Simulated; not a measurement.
**Response to strain in Sc**

Consider Sc in the hcp (Mg type) structure (space group P6_3/mmc, No. 194; a = 3.2754 Å, c = 5.1051 Å; relaxed with 0.1 eV smearing). Axes: x lies along a and z along c of the hexagonal cell.

Strains are applied to the cell and any free atomic positions relax; under biaxial strain the out-of-plane vector relaxes too.

Method: PBEsol (plane waves to 420 eV, PAW, no SOC).

Candidates:
(a) biaxial strain −1.00 %, plane normal [001], relaxed out of plane
(b) biaxial strain +0.50 %, plane normal [001], relaxed out of plane
(c) biaxial strain +2.50 %, plane normal [001], relaxed out of plane
(d) biaxial strain +1.50 %, plane normal [001], relaxed out of plane
(e) biaxial strain −2.50 %, plane normal [001], relaxed out of plane

Order them by out-of-plane strain, lowest first.

(c) biaxial strain +2.50 %, plane normal [001], relaxed out of plane (-1.37 %), (d) biaxial strain +1.50 %, plane normal [001], relaxed out of plane (-0.84 %), (b) biaxial strain +0.50 %, plane normal [001], relaxed out of plane (-0.29 %), (a) biaxial strain −1.00 %, plane normal [001], relaxed out of plane (+0.59 %), (e) biaxial strain −2.50 %, plane normal [001], relaxed out of plane (+1.56 %)

Whether these cells are dynamically stable was not tested. All final runs are without spin polarisation.

The program is a quantum-chemistry and plane-wave code.
